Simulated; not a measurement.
GeS (model structure, started from the PtS type, P4₂/mmc, No. 131, 4 atoms in the cell): properties by level of theory

| level (code) | equilibrium lattice constant a (Å) | c axis length (Å) | enthalpy of formation (eV/atom) |
|---|---|---|---|
| PBE | (withheld) | 7.250 | 0.086 |
| PBEsol | (withheld) | 7.207 | 0.039 |
| PBE-D3(BJ) | (withheld) | 7.246 | 0.035 |

Task: Some entries are withheld; supply them.

Result: 
- PBE, equilibrium lattice constant a (Å): 3.522
- PBEsol, equilibrium lattice constant a (Å): 3.392
- PBE-D3(BJ), equilibrium lattice constant a (Å): 3.409

The program's density-functional and Hartree–Fock values are scalar-relativistic unless marked +SOC, with PAW data made under PBE.

Static lattice: no zero-point or thermal effects.

A model structure was made by putting elements into a prototype or built by hand; it is no filed structure, need not be a known phase, and can be a saddle point held by its symmetry.
